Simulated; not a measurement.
Start of a relaxation of a (8,0) silicon nanotube:

```xyz
32
Lattice="21.5000 0.0000 0.0000 0.0000 21.5000 0.0000 0.0000 0.0000 6.7030" Properties=species:S:1:pos:R:3 pbc="T T T"
Si    15.4574    10.7500     4.4687
Si    15.5056    12.7198     5.5859
Si    15.8974    10.7500     2.2344
Si    14.0787    14.0787     4.4687
Si    12.7198    15.5056     5.5859
Si    15.0991    12.5515     1.1172
Si    14.3898    14.3898     2.2344
Si    10.7500    15.4574     4.4687
Si     8.7802    15.5056     5.5859
Si    12.5515    15.0991     1.1172
Si    10.7500    15.8974     2.2344
Si     7.4213    14.0787     4.4687
Si     5.9944    12.7198     5.5859
Si     8.9485    15.0991     1.1172
Si     7.1102    14.3898     2.2344
Si     6.0426    10.7500     4.4687
Si     5.9944     8.7802     5.5859
Si     6.4009    12.5515     1.1172
Si     5.6026    10.7500     2.2344
Si     7.4213     7.4213     4.4687
Si     8.7802     5.9944     5.5859
Si     6.4009     8.9485     1.1172
Si     7.1102     7.1102     2.2344
Si    10.7500     6.0426     4.4687
Si    12.7198     5.9944     5.5859
Si     8.9485     6.4009     1.1172
Si    10.7500     5.6026     2.2344
Si    14.0787     7.4213     4.4687
Si    15.5056     8.7802     5.5859
Si    12.5515     6.4009     1.1172
Si    14.3898     7.1102     2.2344
Si    15.0991     8.9485     1.1172
```

These are PBE (plane waves to 420 eV, PAW) values and carry that method's errors. Mesh 1×1×12. No spin polarisation. Periodic along z alone, with about 11 Å of vacuum beside it. A hypothetical model, rolled from the flat sheet. Fermi–Dirac width 0.05 eV. Atoms and the period are free.

Question: What does it relax into, and how much energy is released?

Answer: The free energy falls by 0.240 eV a period.

```xyz
32
Lattice="21.5000 0.0000 0.0000 0.0000 21.5000 0.0000 0.0000 0.0000 6.6717" Properties=species:S:1:pos:R:3 pbc="T T T"
Si    15.4062    10.7500     4.4477
Si    15.5700    12.7465     5.5598
Si    15.9671    10.7500     2.2240
Si    14.0424    14.0424     4.4477
Si    12.7465    15.5700     5.5598
Si    15.0517    12.5318     1.1119
Si    14.4391    14.4391     2.2240
Si    10.7500    15.4062     4.4477
Si     8.7535    15.5700     5.5598
Si    12.5318    15.0517     1.1119
Si    10.7500    15.9671     2.2240
Si     7.4576    14.0424     4.4477
Si     5.9300    12.7465     5.5598
Si     8.9682    15.0517     1.1119
Si     7.0609    14.4391     2.2240
Si     6.0938    10.7500     4.4477
Si     5.9300     8.7535     5.5598
Si     6.4483    12.5318     1.1119
Si     5.5329    10.7500     2.2240
Si     7.4576     7.4576     4.4477
Si     8.7535     5.9300     5.5598
Si     6.4483     8.9682     1.1119
Si     7.0609     7.0609     2.2240
Si    10.7500     6.0938     4.4477
Si    12.7465     5.9300     5.5598
Si     8.9682     6.4483     1.1119
Si    10.7500     5.5329     2.2240
Si    14.0424     7.4576     4.4477
Si    15.5700     8.7535     5.5598
Si    12.5318     6.4483     1.1119
Si    14.4391     7.0609     2.2240
Si    15.0517     8.9682     1.1119
```
